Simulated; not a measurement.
We look at the formation energy of InAgTe2 (chalcopyrite, I-42d) from the elements. Reaction: 2 Te (P3₁21) + In (I4/mmm) + Ag (fcc) → InAgTe2 (chalcopyrite). A negative value means that the right-hand side lies lower. The value is per atom of the solid.

InAgTe2 (chalcopyrite, I-42d), 8 atoms in the cell; metallic (partly filled levels) with PBE, k-point mesh 6×6×6 on the run's own vectors.
```
CELL_PARAMETERS angstrom
      6.47043     0.00000     0.00000
      0.00000     6.47043     0.00000
     -3.23521    -3.23521     6.39850
ATOMIC_POSITIONS crystal
  In 0.50000 0.50000 0.00000
  In 0.75000 0.25000 0.50000
  Ag 0.00000 0.00000 0.00000
  Ag 0.25000 0.75000 0.50000
  Te 0.88210 0.87500 0.25000
  Te 0.62500 0.11790 0.75000
  Te 0.36790 0.37500 0.25000
  Te 0.12500 0.63210 0.75000
```

Te (P3₁21), 3 atoms in the cell; metallic (partly filled levels) with PBE, k-point mesh 12×12×6 on the run's own vectors. Conventional cell: a = b = 4.316 Å, c = 5.967 Å, α = β = 90.00°, γ = 120.00°.

In (I4/mmm), 1 atom in the cell, k-point mesh 24×24×24 on the run's own vectors. Conventional cell: a = 3.3743 Å, b = 3.3743 Å, c = 4.5822 Å, α = 90.00°, β = 90.00°, γ = 90.00°.

Ag (fcc, Fm-3m), 1 atom in the cell, k-point mesh 26×26×26 on the run's own vectors. Conventional cell: a = 4.073 Å, b = 4.073 Å, c = 4.073 Å, α = 90.00°, β = 90.00°, γ = 90.00°.

Computed with an electronic-structure code (plane waves, PAW), the program's default PAW set, cutoff 420 eV. The structures are at rest with PBE+D3(BJ); other levels are single points on them. HSE06 runs on coarser k-point meshes, mended by the PBE difference between the two meshes. Some cells are metallic or hold partly filled levels, where a hybrid on a coarse mesh is less sure. Neutral cells; Fermi-Dirac smearing of at most 0.10 eV in the solids, energies taken to zero width. The lattices are those relaxed with PBE+D3(BJ), so at other levels the solids can be strained, which adds to the spread. A dispersion term (D3(BJ), or D4 for r2SCAN) was computed beside these levels and is taken off wherever the name lacks it. No zero-point or thermal terms. Cells are local rest points, mostly with their start's symmetry. Spin-orbit coupling is left out. The state moves with the level: InAgTe2 (chalcopyrite) is free of partly filled levels with HSE06 but metallic or partly filled with PBE; Te (P3₁21) is free of partly filled levels with HSE06 but metallic or partly filled with PBE.

**Question.** Predict the value from PBE+D3(BJ).

**Answer.** -0.18 eV/atom, for 2 Te (P3₁21) + In (I4/mmm) + Ag (fcc) → InAgTe2 (chalcopyrite).

**Question.** List the value at the remaining levels and say how far they part.

**Answer.** 
| Method | value (eV/atom) | less PBE+D3(BJ) |
|---|---|---|
| HSE06 | -0.44 | -0.26 |

The levels span 0.26 eV/atom, from HSE06 (-0.44) to PBE+D3(BJ) (-0.18).

The program is a first-principles code.
